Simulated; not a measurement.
The parent structure is ZnSe in the zinc blende structure (space group F-43m, No. 216; a = 5.666 Å).

The values are results of r2SCAN (PAW; 500 eV plane waves; no SOC), earlier PAW set, not measurements.

Base values:

```
Quantity                     Result
-------------------  --------------
Lattice parameter a         5.666 Å
Electron mass        0.12 mₑ (at Γ)
Band gap                    1.86 eV
```

Perturbation: full substitution Se → Te, then cell and atoms are relaxed.

Tabulated Pauling electronegativity and covalent radius: Se 2.55, 1.20 Å; Te 2.10, 1.38 Å.

### Question
Predict the new lattice parameter a, electron mass and band gap.

### Answer
The lattice parameter a grows by 0.449 Å (5.666 Å → 6.115 Å); the electron mass (principal values) goes from 0.12 mₑ (at Γ) to 0.11 mₑ (at Γ); the band gap decreases by 0.08 eV to 1.78 eV.

Spin-orbit coupling, missing from the scalar runs, can matter with Te. Effective masses come from finite differences of ±0.01 Å⁻¹. One number stands for values within 4 % of each other. No phonon test of stability was made.
